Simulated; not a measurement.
The parent structure is PbF2 in the fluorite structure (space group Fm-3m, No. 225; a = 5.899 Å).

Now apply this change: Bi takes the place of Pb on all its sites; the structure is relaxed again.

Levels (PAW): PBEsol (420 eV, no spin-orbit coupling); PBEsol+SOC (420 eV, with spin-orbit coupling).

The geometry is relaxed with PBEsol.

```
Item              Result
---------------  -------
PBEsol pressure  0.0 GPa
```

### Question
What does PBEsol+SOC give at this geometry for the pressure?

### Answer
The pressure goes from zero to 1.8 GPa.

Single points use the geometry relaxed with PBEsol. Differences between runs with and without spin-orbit coupling are approximate. No phonon test of stability was made. As relaxed here, BiF2 is a hypothetical phase, not in the database extracts checked. The runs without spin-orbit coupling are not spin-polarised. An odd electron count without spin: BiF2.
